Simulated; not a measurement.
The parent structure is Fe4N (space group Pm-3m, No. 221; ferromagnetic; a cell from a computed database, its experimental status unchecked).

```
Fe4N
1.0
    3.68952     0.00000     0.00000
    0.00000     3.68952     0.00000
    0.00000     0.00000     3.68952
Fe N
4 1
Direct
  0.00000   0.50000   0.50000
  0.50000   0.00000   0.50000
  0.50000   0.50000   0.00000
  0.00000   0.00000   0.00000
  0.50000   0.50000   0.50000
```

Computed with PBEsol, PAW, 420 eV (spin-orbit coupling left out).

One change was made to it. Results:

```
quantity                 base    after
-------------------  --------  -------
band gap                 zero     zero
volume per atom      10.04 Å³  9.81 Å³
largest site moment   2.97 μB  2.96 μB
```

**Question.** Which of these changes matches the shifts?
A. pressure 5 GPa
B. pressure −2 GPa
C. pressure 0.7 GPa

**Answer.** A, pressure 5 GPa. For comparison, the volume per atom in the other runs: pressure 0.7 GPa gives 10.01 Å³; pressure −2 GPa gives 10.17 Å³.

The magnetic state is the one reached from the starting moments; the real material's order can differ, and small cells can't hold many antiferromagnetic ones. Load acts through the strain it causes; cell and atoms are relaxed under it. Stability against distortions was not tested. No other phases were tried under pressure.
